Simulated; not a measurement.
## GaSb: pressure series

Consider GaSb in the zinc blende structure (space group F-43m, No. 216; a = 6.111 Å).

Cell and atoms are relaxed at each pressure.

Calculations: DFT with PBEsol, PAW potentials and a 420 eV plane-wave cutoff, without spin-orbit coupling.

Computed cases, in order: pressure −2 GPa; pressure −1 GPa; 0 GPa (base); pressure 0.9 GPa; pressure 2.1 GPa; pressure 4.5 GPa; pressure 9 GPa; pressure 15 GPa; pressure 22.5 GPa; pressure 30 GPa.

Question: Between which two neighbouring cases does the band gap open or close, if a gap of a few meV counts as zero?

Answer: Between 0 GPa (base) (0.001 eV, counted as zero; the bands just touch here) and pressure 0.9 GPa (0.12 eV). The whole series: pressure −2 GPa: zero; pressure −1 GPa: zero; 0 GPa (base): zero; pressure 0.9 GPa: 0.12 eV; pressure 2.1 GPa: 0.27 eV; pressure 4.5 GPa: 0.51 eV; pressure 9 GPa: 0.60 eV; pressure 15 GPa: 0.48 eV; pressure 22.5 GPa: 0.35 eV; pressure 30 GPa: 0.22 eV.

Spin-orbit coupling, missing from the scalar runs, can matter with Sb. Load acts through the strain it causes; cell and atoms are relaxed under it. Stability against distortions was not tested. Tetrahedral semiconductors of this kind turn to denser phases somewhere between about 1 and 50 GPa; those were not computed, so compressed cells here can lie past the real transition. All final runs are without spin polarisation. Real GaSb is a semiconductor with a clear gap at ambient pressure. PBEsol underestimates it, so the gap's opening near 0 GPa belongs to this level of theory, not to the material.
